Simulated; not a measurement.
## (Sr,Ba)TiO3: BaSr$_{7}$Ti$_{8}$O$_{24}$

A 40-atom cell of (Sr,Ba)TiO3 started in the perovskite structure, site fractions Sr 0.875, Ba 0.125, short-range order -0.14 in the first shell of the mixed sites (0 is random, a negative value favours unlike neighbours), space group P1 at the end.

Calculation: PBE (plane waves to 420 eV, PAW). Spin–orbit coupling is left out; the runs are not spin-polarised; PBE gaps are too small against experiment. Its k-point mesh 3×3×3, Fermi–Dirac width 0.01 eV.

volume per atom: 12.43 Å³
O–Sr bonds: 2.799 Å on average, from 2.650 to 2.964 (84)
Sr–Ti distances (neighbouring cations, not bonds): 3.428 Å on average, from 3.399 to 3.467 (56)
O–Ti bonds: 1.987 Å on average, from 1.875 to 2.110 (48)
Ba–O bonds: 2.837 Å on average, from 2.755 to 2.929 (12)
structure at the end: still a perovskite, with six O around each Ti and twelve around each Sr and Ba, but distorted, with Ti off the centres of its octahedra; no mixing enthalpy is given
PBE gap over the mesh and listed points off it: 2.28 eV

```yaml
crystal:
  lattice:
    - [7.92164, 0.01083, 0.01090]
    - [0.01087, 7.92934, 0.01191]
    - [0.01092, 0.01189, 7.91758]
  atoms:
    - { symbol: Sr, position: [0.99588, 0.99472, 0.99550] }
    - { symbol: Sr, position: [0.99582, 0.99434, 0.49475] }
    - { symbol: Sr, position: [0.99542, 0.49371, 0.99558] }
    - { symbol: Sr, position: [0.99577, 0.49354, 0.49488] }
    - { symbol: Sr, position: [0.49471, 0.99502, 0.99537] }
    - { symbol: Sr, position: [0.49518, 0.99468, 0.49436] }
    - { symbol: Sr, position: [0.49474, 0.49390, 0.99535] }
    - { symbol: Ba, position: [0.49860, 0.49766, 0.49825] }
    - { symbol: Ti, position: [0.24295, 0.24163, 0.24253] }
    - { symbol: Ti, position: [0.24248, 0.24120, 0.74480] }
    - { symbol: Ti, position: [0.24201, 0.74393, 0.24246] }
    - { symbol: Ti, position: [0.24189, 0.74424, 0.74452] }
    - { symbol: Ti, position: [0.74484, 0.24148, 0.24205] }
    - { symbol: Ti, position: [0.74495, 0.24066, 0.74514] }
    - { symbol: Ti, position: [0.74551, 0.74364, 0.24151] }
    - { symbol: Ti, position: [0.74480, 0.74392, 0.74479] }
    - { symbol: O, position: [0.26155, 0.24889, 0.00522] }
    - { symbol: O, position: [0.24435, 0.25631, 0.50589] }
    - { symbol: O, position: [0.24442, 0.76224, 0.00524] }
    - { symbol: O, position: [0.26104, 0.75418, 0.50587] }
    - { symbol: O, position: [0.74949, 0.26199, 0.00514] }
    - { symbol: O, position: [0.76427, 0.24553, 0.50609] }
    - { symbol: O, position: [0.76702, 0.74883, 0.00516] }
    - { symbol: O, position: [0.74753, 0.76471, 0.50610] }
    - { symbol: O, position: [0.25130, 0.00502, 0.25900] }
    - { symbol: O, position: [0.26033, 0.00500, 0.75119] }
    - { symbol: O, position: [0.25488, 0.50575, 0.24595] }
    - { symbol: O, position: [0.24762, 0.50601, 0.76210] }
    - { symbol: O, position: [0.76077, 0.00498, 0.24638] }
    - { symbol: O, position: [0.75134, 0.00496, 0.76401] }
    - { symbol: O, position: [0.75631, 0.50569, 0.25840] }
    - { symbol: O, position: [0.76326, 0.50597, 0.74952] }
    - { symbol: O, position: [0.00567, 0.25677, 0.24685] }
    - { symbol: O, position: [0.00560, 0.24816, 0.76432] }
    - { symbol: O, position: [0.00562, 0.75268, 0.26449] }
    - { symbol: O, position: [0.00554, 0.76180, 0.74647] }
    - { symbol: O, position: [0.50631, 0.24708, 0.25802] }
    - { symbol: O, position: [0.50626, 0.25600, 0.75216] }
    - { symbol: O, position: [0.50662, 0.75967, 0.24318] }
    - { symbol: O, position: [0.50654, 0.75073, 0.76685] }
```
